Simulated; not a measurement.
**A W slab with (110) faces (20 atoms a cell, 5 planes), at the in-plane lattice given**

Calculation: PBE (plane waves to 420 eV, PAW).

Model: 20-atom slab, 6x7x1 mesh, Fermi-Dirac 0.1 eV, dipole correction, 8 atoms held, the rest relaxed; no symmetry held; no spin, no spin-orbit, no U.

End structure:

```
CELL_PARAMETERS angstrom
      6.32000     0.00000     0.00000
      3.16000     4.46891     0.00000
      0.00000     0.00000    27.50000
ATOMIC_POSITIONS crystal
  W  0.00000 0.00000 0.29091
  W  0.50000 0.00000 0.29091
  W  0.00000 0.50000 0.29091
  W  0.50000 0.50000 0.29091
  W  0.75000 0.50000 0.37216
  W  0.25000 0.50000 0.37216
  W  0.75000 0.00000 0.37216
  W  0.25000 0.00000 0.37216
  W  0.99997 0.00013 0.45459
  W  0.49999 0.00014 0.45459
  W  0.99998 0.50012 0.45460
  W  0.49998 0.50014 0.45459
  W  0.74999 0.50013 0.53707
  W  0.24996 0.50019 0.53707
  W  0.74996 0.00018 0.53708
  W  0.24998 0.00014 0.53707
  W  0.00005 0.00015 0.61677
  W  0.50005 0.00015 0.61677
  W  0.00002 0.50014 0.61678
  W  0.50003 0.50014 0.61678
```

| Quantity | Value |
|---|---|
| work function of the top face | 4.82 eV |
| cost | roughly 22 core-minutes |
